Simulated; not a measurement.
The reference is BeSe in the zinc blende structure (space group F-43m, No. 216; a = 5.1289 Å).

Levels (PAW): PBEsol (420 eV, no spin-orbit coupling); r2SCAN (500 eV, no spin-orbit coupling).

Its gap is 2.47 eV with PBEsol and 3.08 eV with r2SCAN.

Now apply this change: full substitution Be → Mg, then cell and atoms are relaxed.

With PBEsol the gap becomes 2.52 eV.

Task: If the r2SCAN correction stayed the same, what would the r2SCAN gap be, and what does the r2SCAN run give?

Result: A rigid correction of +0.61 eV gives 3.13 eV. The r2SCAN run gives 3.36 eV, so the correction itself changes by +0.23 eV.

Single points use the geometry relaxed with PBEsol. Stability against distortions was not tested. For MgSe in this form, whether it has been made was not checked. This is not the structure that MgSe has at room temperature and ambient pressure.
